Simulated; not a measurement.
Ca(OH)2: pressure series

Start from Ca(OH)$_{2}$ (space group P-3m1, No. 164; a = 3.623 Å, c = 5.001 Å; layered).

Cell and atoms are relaxed at each pressure.

Computed with PBE/PAW, without spin-orbit coupling.

Notes on the quantities. enthalpy: H = E + PV relative to the base's energy.

```
variant            c/a ratio    band gap       enthalpy     density
----------------  ----------  ----------  -------------  ----------
base                   1.380     4.09 eV              –  2.16 g/cm³
pressure −1 GPa        1.462     3.82 eV  -0.07 eV/atom  1.99 g/cm³
pressure 1.8 GPa       1.340     4.31 eV  +0.12 eV/atom  2.30 g/cm³
pressure 4.2 GPa  (withheld)  (withheld)  +0.28 eV/atom  (withheld)
pressure 9 GPa         1.287     4.82 eV  +0.57 eV/atom  2.61 g/cm³
pressure 18 GPa        1.264     5.26 eV  +1.08 eV/atom  2.86 g/cm³
pressure 30 GPa        1.250     5.18 eV  +1.69 eV/atom  3.11 g/cm³
pressure 45 GPa        1.240     4.84 eV  +2.40 eV/atom  3.37 g/cm³
pressure 60 GPa        1.231     4.53 eV  +3.07 eV/atom  3.58 g/cm³
```

Task: Fill in the withheld entries from the trend.

Result: 
- pressure 4.2 GPa, c/a ratio: 1.313
- pressure 4.2 GPa, band gap: 4.51 eV
- pressure 4.2 GPa, density: 2.42 g/cm³

Load acts through the strain it causes; cell and atoms are relaxed under it. No phonon test of stability was made. No other phases were tried under pressure. No dispersion term is included, though the crystal is made of layers, chains or molecules, so its spacings can come out too wide.
